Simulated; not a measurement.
Start of a relaxation of PbI2 on PbI2 on PbI2 (PbI2 octahedral (1T); facing atoms over hollows or bridges):

```yaml
crystal:
  lattice:
    - [4.55003, 0.00000, 0.00000]
    - [-2.27502, 3.94044, 0.00000]
    - [0.00000, 0.00000, 35.42000]
  atoms:
    - { symbol: I, position: [0.66667, 0.33333, 0.25409] }
    - { symbol: Pb, position: [0.00000, 0.00000, 0.30689] }
    - { symbol: I, position: [0.33333, 0.66667, 0.35968] }
    - { symbol: I, position: [0.00000, 0.00000, 0.44720] }
    - { symbol: Pb, position: [0.66667, 0.33333, 0.50000] }
    - { symbol: I, position: [0.33333, 0.66667, 0.55280] }
    - { symbol: I, position: [0.66667, 0.33333, 0.64032] }
    - { symbol: Pb, position: [0.00000, 0.00000, 0.69311] }
    - { symbol: I, position: [0.33333, 0.66667, 0.74591] }
```

These are PBE+D3(BJ) (plane waves to 420 eV, PAW) values and carry that method's errors. No spin–orbit coupling. Its k-point mesh 9×9×1, Fermi–Dirac width 0.01 eV. A dipole correction is on.

Held fixed: the whole cell; free forces relaxed under 0.012 eV/Å.

Task: What does it relax into, and how much energy is released?

Result: The energy falls by 0.017 eV, and the end has space group P3m1, which the start had and the run cannot lower; the largest move of an atom within the cell is 0.222 Å (I1).

```yaml
crystal:
  lattice:
    - [4.55003, 0.00000, 0.00000]
    - [-2.27502, 3.94044, 0.00000]
    - [0.00000, 0.00000, 35.42000]
  atoms:
    - { symbol: I, position: [0.66667, 0.33333, 0.24782] }
    - { symbol: Pb, position: [0.00000, 0.00000, 0.30156] }
    - { symbol: I, position: [0.33333, 0.66667, 0.35513] }
    - { symbol: I, position: [0.00000, 0.00000, 0.44649] }
    - { symbol: Pb, position: [0.66667, 0.33333, 0.50000] }
    - { symbol: I, position: [0.33333, 0.66667, 0.55353] }
    - { symbol: I, position: [0.66667, 0.33333, 0.64487] }
    - { symbol: Pb, position: [0.00000, 0.00000, 0.69843] }
    - { symbol: I, position: [0.33333, 0.66667, 0.75217] }
```
